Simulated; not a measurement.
# What O → Cl does to IrO2

Start from IrO$_{2}$ in the rutile structure (space group P4_2/mnm, No. 136; a = 4.472 Å, c = 3.154 Å).

One thing is altered: Cl takes the place of O on all its sites; the structure is relaxed again.

The values are results of an electronic-structure code, PBEsol, PAW, cutoff 420 eV, spin-orbit coupling left out, earlier PAW set, not measurements. Γ-centred 9×9×13 mesh, Fermi–Dirac width 0.05 eV, for the changed cell.

The volume per atom rises by 8.495 Å³ to 19.01 Å³ and the density falls by 4.144 g/cm³, from 11.81 g/cm³ to 7.66 g/cm³. The lattice parameter a goes up by 105.3 pm to 552.5 pm and the c/a ratio drops by 0.029 (0.705 → 0.676). The space group is still P4_2/mnm (No. 136) and the shortest interatomic distance rises by 42.6 pm, from 195.3 pm to 237.9 pm. The band gap remains zero.

No phonon test of stability was made. For IrCl2 in this form, whether it has been made was not checked. No Hubbard U is applied, and correlation can decide whether such a compound is a metal. All final runs are without spin polarisation. Whether IrCl2 is magnetic at this level is left open.
